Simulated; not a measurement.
```xyz
10
Lattice="0.0000 5.4884 5.4884 5.4884 0.0000 5.4884 5.4884 5.4884 0.0000" Properties=species:S:1:pos:R:3 pbc="T T T"
Cs     8.2325     8.2325     8.2325
Cs     2.7442     2.7442     2.7442
Tl     5.4884     5.4884     5.4884
In     0.0000     0.0000     0.0000
Cl     2.5177     5.4884     5.4884
Cl     8.4591     5.4884     5.4884
Cl     5.4884     2.5177     5.4884
Cl     5.4884     8.4591     5.4884
Cl     5.4884     5.4884     2.5177
Cl     5.4884     5.4884     8.4591
```

The cell is a database entry relaxed within its symmetry; it need not be the phase found at ambient conditions. Spin-orbit coupling is not included.

Is this relaxed cell dynamically stable according to harmonic phonons (finite displacements on a 2×2×2 mesh, PBEsol k mesh 4×4×4)? If not, where is the strongest instability?

No. The softest mode is 39i cm⁻¹ at q = (0.000, 0.000, 0.000) in fractions of the reciprocal vectors of this cell, and 8 of the 8 wave vectors of the mesh carry a mode beyond 15i cm⁻¹.
